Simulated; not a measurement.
MgSe, response to strain

Take MgSe in the rock salt structure (space group Fm-3m, No. 225; a = 5.4724 Å) as the base. Axes: x, y, z lie along the cube axes.

Strains are applied to the cell and any free atomic positions relax.

Level of theory: DFT with r2SCAN, PAW potentials and a 500 eV plane-wave cutoff, without spin-orbit coupling.

Notes on the quantities. pressure: mean of the normal stresses, compression positive.

| variant | pressure | volume per atom | band gap | smallest direct gap | hole mass |
|---|---|---|---|---|---|
| base | -0.01 GPa | 20.48 Å³ | 2.48 eV | 3.44 eV | – |
| uniaxial strain ε_zz = +0.50 % | -0.33 GPa | 20.59 Å³ | 2.44 eV | 3.39 eV | 0.20 mₑ along z, 0.81 mₑ across (at Γ) |
| uniaxial strain ε_zz = +1.00 % | -0.64 GPa | 20.69 Å³ | 2.41 eV | 3.34 eV | 0.19 mₑ along z, 0.81 mₑ across (at Γ) |
| uniaxial strain ε_zz = +1.50 % | -0.94 GPa | 20.79 Å³ | 2.38 eV | 3.29 eV | 0.19 mₑ along z, 0.82 mₑ across (at Γ) |
| uniaxial strain ε_zz = +2.00 % | -1.22 GPa | 20.89 Å³ | 2.35 eV | 3.24 eV | 0.19 mₑ along z, 0.83 mₑ across (at Γ) |
| uniaxial strain ε_zz = +2.50 % | -1.49 GPa | 21.00 Å³ | 2.32 eV | 3.19 eV | 0.19 mₑ along z, 0.84 mₑ across (at Γ) |
| uniaxial strain ε_zz = +3.00 % | -1.74 GPa | 21.10 Å³ | 2.30 eV | 3.14 eV | 0.19 mₑ along z, 0.85 mₑ across (at Γ) |

Effective masses come from finite differences of ±0.01 Å⁻¹. Stability against distortions was not tested.
